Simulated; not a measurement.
InSb under a change: biaxial strain −1.50 %, plane normal [001], relaxed out of plane

Start from InSb in the zinc blende structure (space group F-43m, No. 216; a = 6.519 Å). Axes: x, y, z lie along the cube axes.

Modification: compressive biaxial strain of 1.50 % in the plane normal to [001], as in epitaxy on a mismatched substrate; the out-of-plane cell vector and the atoms relax.

Level of theory: PBEsol (PAW; 420 eV plane waves; scalar-relativistic without spin-orbit coupling). Γ-centred 12×12×12 mesh, Fermi–Dirac width 0.05 eV.

```tsv
quantity	base	changed	shift
volume per atom	34.63 Å³	34.15 Å³	-0.48 Å³
space group	F-43m (No. 216)	I-4m2 (No. 119)	–
energy relative to the base (free energy F)	0 meV/atom	+2.9 meV/atom	+2.9 meV/atom
band gap	zero	zero	–
out-of-plane strain (rough)	–	+1.63 %	–
```

Without a gap, meshes like the base's 12×12×12 leave anisotropic stresses uncertain by several tenths of a GPa, and small strain energies with them. Spin-orbit coupling, missing from the scalar runs, can matter with Sb. Stability against distortions was not tested. The final runs are not spin-polarised. The zero or small gap of InSb can change with the level of theory.
